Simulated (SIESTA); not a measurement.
# Worked example: self-consistent single point of AlN (F-43m, 2 atoms in the cell) in SIESTA

Level of theory: GGA PBE, numerical atomic orbitals DZP, PseudoDojo PBE standard norm-conserving potentials (rewritten from UPF to PSML) run with SIESTA.

Input:

```
# files in the folder: Al.psml N.psml (PseudoDojo PBE standard)
SystemName  AlN
SystemLabel siesta

NumberOfAtoms                2
NumberOfSpecies              2
%block ChemicalSpeciesLabel
  1 13 Al
  2 7 N
%endblock ChemicalSpeciesLabel
LatticeConstant              1.0 Ang
%block LatticeVectors
     0.000000000    2.190000000    2.190000000
     2.190000000    0.000000000    2.190000000
     2.190000000    2.190000000    0.000000000
%endblock LatticeVectors
AtomicCoordinatesFormat      ScaledCartesian
%block AtomicCoordinatesAndAtomicSpecies
     0.000000000    0.000000000    0.000000000  1
     1.095000000    1.095000000    1.095000000  2
%endblock AtomicCoordinatesAndAtomicSpecies

XC.functional                GGA
XC.authors                   PBE
PAO.BasisSize                DZP
PAO.EnergyShift              0.01 Ry
MeshCutoff                   300 Ry
%block kgrid.MonkhorstPack
   10   0   0  0.0
    0  10   0  0.0
    0   0  10  0.0
%endblock kgrid.MonkhorstPack
OccupationFunction           FD
ElectronicTemperature        0.01 eV

MaxSCFIterations             150
SCF.Mixer.Method             Broyden
SCF.Mixer.Weight             0.25
SCF.Mixer.History            8
SCF.DM.Tolerance             1.0E-05
Diag.ParallelOverK           true
WriteForces                  true
Charge.Mulliken              end
```

Log, with long lists cut:

```
reinit: Reading from file input.fdf

reinit: System Name: AlN
reinit: System Label: siesta

coor:   Atomic-coordinates input format  =     Cartesian coordinates
coor:                                          (in units of alat)

siesta: Atomic coordinates (Bohr) and species
siesta:      0.00000   0.00000   0.00000  1        1
siesta:      2.06925   2.06925   2.06925  2        2

siesta: System type = bulk

initatomlists: Number of atoms, orbitals, and projectors:      2    26    26

siesta: ******************** Simulation parameters ****************************
redata: Spin configuration                          = none
redata: Time-Reversal Symmetry                      = T
redata: Number of Atomic Species                    =        2
redata: Mesh Cutoff                                 =   300.0000 Ry
redata: Net charge of the system                    =     0.0000 |e|
redata: Min. number of SCF Iter                     =        0
redata: Max. number of SCF Iter                     =      150
redata: SCF convergence failure will abort job
redata: SCF mix quantity                            = Hamiltonian
redata: Mix DM or H after convergence               =   F
redata: Recompute H after scf cycle                 =   F
redata: Mix DM in first SCF step                    =   T
redata: No kicks to SCF
redata: DM Mixing Weight for Kicks                  =     0.5000
redata: Require Harris convergence for SCF          =   F
redata: Harris energy tolerance for SCF             =     0.000100 eV
redata: Require DM convergence for SCF              =   T
redata: DM tolerance for SCF                        =     0.000010
redata: Require EDM convergence for SCF             =   F
redata: EDM tolerance for SCF                       =     0.001000 eV
redata: Require H convergence for SCF               =   T
redata: Hamiltonian tolerance for SCF               =     0.001000 eV
redata: Require (free) Energy convergence for SCF   =   F
redata: (free) Energy tolerance for SCF             =     0.000100 eV
redata: Using DFT-D3 dispersion                     =   F
redata: Using Saved Data (generic)                  =   F
redata: Method of Calculation                       = Diagonalization
redata: Electronic Temperature                      =   116.0452 K
redata: Number of TDED substeps                     =        3
redata: Dynamics option                             = Single-point calculation
redata: Save all siesta data in one NC              =   F
redata: ***********************************************************************

%block SCF.Mixers
  Broyden
%endblock SCF.Mixers

%block SCF.Mixer.Broyden
  # Mixing method
  method broyden

  # Mixing options
  weight 0.2500
  weight.linear 0.2500
  weight.prime 0.2500
  history 8
%endblock SCF.Mixer.Broyden

DM_history_depth set to one: no extrapolation allowed by default for geometry relaxation
Size of DM history Fstack: 1
Total number of electrons:     8.000000
Total ionic charge:     8.000000

* ProcessorY, Blocksize:    1  27

* Orbital distribution balance (max,min):    26    26

k-point displ. along   1 input, could be:     0.00    0.50
k-point displ. along   2 input, could be:     0.00    0.50
k-point displ. along   3 input, could be:     0.00    0.50
 Kpoints in:          600 . Kpoints trimmed:          560

siesta: k-grid: Number of k-points = 560
siesta: k-points from Monkhorst-Pack grid
siesta: k-cutoff (effective) =    15.486 Ang
siesta: k-point supercell and displacements
siesta: k-grid:    10     0     0      0.000
siesta: k-grid:     0    10     0      0.000
siesta: k-grid:     0     0    10      0.000

diag: Algorithm                                     = D&C
diag: Parallel over k                               =   F
diag: Use parallel 2D distribution                  =   F
diag: Parallel block-size                           = 27
diag: Parallel distribution                         =     1 x     1
diag: Used triangular part                          = Lower
diag: Absolute tolerance                            =  0.100E-15
diag: Orthogonalization factor                      =  0.100E-05
diag: Memory factor                                 =  1.0000

superc: Internal auxiliary supercell:     7 x     7 x     7  =     343
superc: Number of atoms, orbitals, and projectors:    686   8918   8918

                        Single-point calculation

superc: Internal auxiliary supercell:     7 x     7 x     7  =     343
superc: Number of atoms, orbitals, and projectors:    686   8918   8918

outcell: Unit cell vectors (Ang):
        0.000000    2.190000    2.190000
        2.190000    0.000000    2.190000
        2.190000    2.190000    0.000000

outcell: Cell vector modules (Ang)   :    3.097128    3.097128    3.097128
outcell: Cell angles (23,13,12) (deg):     60.0000     60.0000     60.0000
outcell: Cell volume (Ang**3)        :     21.0069
new_DM -- step:     1
Initializing Density Matrix...

Attempting to read DM from file... Failed...
DM filled with atomic data:

InitMesh: MESH = 30 x 30 x 30 = 27000
InitMesh: Mesh cutoff (required, used) =   300.000   388.971 Ry

stepf: Fermi-Dirac step function

        iscf     Eharris(eV)        E_KS(eV)     FreeEng(eV)     dDmax    Ef(eV) dHmax(eV)
   scf:    1     -339.281870     -345.725895     -345.725895  1.586347 -5.648571  7.609729
   scf:    2     -348.626473     -347.439357     -347.439357  0.073531 -4.671326  2.634023
   scf:    3     -347.742118     -347.664138     -347.664138  0.040862 -6.474503  0.068464
   scf:    4     -347.664657     -347.664417     -347.664417  0.004315 -6.457942  0.043126
   scf:    5     -347.664623     -347.664522     -347.664522  0.005899 -6.425129  0.001114
   scf:    6     -347.664522     -347.664522     -347.664522  0.000073 -6.424714  0.000462
   scf:    7     -347.664522     -347.664522     -347.664522  0.000044 -6.424760  0.000357
   scf:    8     -347.664522     -347.664522     -347.664522  0.000033 -6.424797  0.000277
   scf:    9     -347.664522     -347.664522     -347.664522  0.000024 -6.424827  0.000214
   scf:   10     -347.664522     -347.664522     -347.664522  0.000021 -6.424894  0.000162
   scf:   11     -347.664522     -347.664522     -347.664522  0.000013 -6.424903  0.000124
   scf:   12     -347.664522     -347.664522     -347.664522  0.000010 -6.424913  0.000095

SCF Convergence by DM+H criterion
max |DM_out - DM_in|         :     0.0000097908
max |H_out - H_in|      (eV) :     0.0000945771
SCF cycle converged after 12 iterations

Using DM_out to compute the final energy and forces

siesta: E_KS(eV) =             -347.6645

siesta: E_KS - E_eggbox =      -347.6645

siesta: Atomic forces (eV/Ang):
     1   -0.000089   -0.000089   -0.000089
     2    0.000089    0.000089    0.000089
   Tot   -0.000000   -0.000000   -0.000000
   Max    0.000089
   Res    0.000089    sqrt( Sum f_i^2 / 3N )
   Max    0.000089    constrained

Stress tensor Voigt[x,y,z,yz,xz,xy] (kbar):      -47.68      -47.68      -47.68       -0.01       -0.01       -0.01
(Free)E + p*V (eV/cell)     -347.0394
Target enthalpy (eV/cell)     -347.6645

siesta: Program's energy decomposition (eV):
siesta: Ebs     =      -100.813571
siesta: Eions   =       595.591556
siesta: Ena     =       159.990243
siesta: Ekin    =       221.846503
siesta: Enl     =       -16.886374
siesta: Eso     =         0.000000
siesta: Edftu   =         0.000000
siesta: DEna    =        -2.487500
siesta: DUscf   =         0.862868
siesta: DUext   =         0.000000
siesta: Ex      =      -105.297241
siesta: Ec      =       -10.101465
siesta: Exc     =      -115.398706
siesta: Eharris =      -347.664522
siesta: Etot    =      -347.664522
siesta: FreeEng =      -347.664522

siesta: Stress tensor (static) (eV/Ang**3):
siesta:    -0.029757   -0.000006   -0.000006
siesta:    -0.000006   -0.029757   -0.000006
siesta:    -0.000006   -0.000006   -0.029757

siesta: Cell volume =         21.006918 Ang**3

siesta: Pressure (static):
siesta:                Solid            Molecule  Units
siesta:           0.00032410          0.00032405  Ry/Bohr**3
siesta:           0.02975730          0.02975266  eV/Ang**3
siesta:          47.67644993         47.66901068  kBar

mulliken: Atomic and Orbital Populations:

Species: Al
Atom  Qatom  Qorb
               3s      3s      3py     3pz     3px     3py     3pz     3px
               3Pdxy   3Pdyz   3Pdz2   3Pdxz   3Pdx2-y2
   1  2.916   0.578   0.204  -0.071  -0.071  -0.071   0.469   0.469   0.469
              0.190   0.190   0.185   0.190   0.185

Species: N
Atom  Qatom  Qorb
               2s      2s      2py     2pz     2px     2py     2pz     2px
               3Pdxy   3Pdyz   3Pdz2   3Pdxz   3Pdx2-y2
   2  5.084   1.311   0.145   0.788   0.788   0.788   0.416   0.416   0.416
              0.003   0.003   0.003   0.003   0.003

mulliken: Qtot =        8.000

Mulliken Atomic Populations:
Atom #   charge [q] valence [e]  Species
     1     0.083535    2.916465  Al
     2    -0.083535    5.083535  N
 Total    -0.000000
```

The run converged in 12 iterations.

The starting cell has typed, rounded lattice constants, without a prior relaxation at this level. Values carry the incompleteness of an atom-centred basis. With a pressure of about 5 GPa the cell is away from its equilibrium volume at this level.

Cost on one core of a shared machine: roughly 40 s.
